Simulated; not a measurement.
Start from AlCr2C (space group P6_3/mmc, No. 194; a = 2.8403 Å, c = 12.7048 Å; non-magnetic).

Method: PBE, no spin-orbit coupling.

Base values:

```
Quantity   Result
--------  -------
Pressure  0.0 GPa
Band gap     zero
```

Now apply this change: every lattice vector is stretched by 5.27 %, atoms relaxed at fixed cell.

Question: How does this affect the largest internal atomic displacement?

Answer: The largest internal atomic displacement is 0.086 Å.

Question: What does the calculation give for the energy relative to the base after the change?

Answer: The energy increases by 135 meV/atom.

Question: What happens to the pressure?

Answer: The pressure (mean of the normal stresses, compression positive) goes from zero to -20.1 GPa.

Question: How does this affect the band gap?

Answer: The band gap is still zero.

The stretched cell is held at an imposed strain; the base is relaxed. No phonon test of stability was made. Seeded moments were not kept for the base. The final runs are not spin-polarised, and no moments were tried in the stretched cell, where Cr may become magnetic.
